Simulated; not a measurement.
Lattice parameter a of brucite Ca(OH)2 (model structure) at several levels of theory

No measured value is used here.

```tsv
level (code)	value (Å)
LDA	3.498
PBE	3.623
PBEsol	3.561
PBE-D3(BJ)	3.587
PBE-D4	3.594
rVV10	3.599
HSE06	3.599
```

K meshes differ between the levels. The program's density-functional and Hartree–Fock values are scalar-relativistic unless marked +SOC, with PAW data made under PBE.

A model structure was made by putting elements into a prototype or built by hand; here it ended with the formula and space group of a phase in our tables.

The program is a quantum-chemistry and plane-wave code.
